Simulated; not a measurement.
We consider B₂CO (model structure, P-4m2, No. 115, 4 atoms in the cell), described by dielectric-dependent PBEsol hybrid (plane waves, PAW).

Numerical settings: plane-wave cutoff 460 eV, 10×10×8 k mesh (along the axes of the cell as run), Fermi–Dirac smearing 0.01 eV, exact-exchange fraction 0.196 as found, scalar-relativistic PAW data made under PBE.

The cell is the one relaxed with PBEsol. Conventional cell: a = 2.6447 Å, b = 2.6447 Å, c = 3.6511 Å, α = 90.00°, β = 90.00°, γ = 90.00°.

```xyz
4
Lattice="2.6447 0.0000 0.0000 0.0000 2.6447 0.0000 0.0000 0.0000 3.6511" Properties=species:S:1:pos:R:3 pbc="T T T"
B      0.0000     1.3224     0.8375
B      1.3224     0.0000     2.8137
C      0.0000     0.0000     0.0000
O      1.3224     1.3224     1.8256
```

Q: List the 10 lowest band energies at Γ above −25 eV (eV, relative to the valence band maximum), grouping those that round alike.

A: At Γ: -24.14, -14.15, -9.94, -6.64 (×2), 0.00 (×3), 3.91, 9.69.

Note: the run warned that its exchange threshold was loose for the stress; the relaxation could raise the start's symmetry but not lower it, so the cell can be a saddle point; cell and atoms aren't relaxed at this level (largest force component 0.09 eV/Å, pressure -4.6 GPa).

A model structure was made by putting elements into a prototype or built by hand; it is no filed structure, need not be a known phase, and can be a saddle point held by its symmetry.
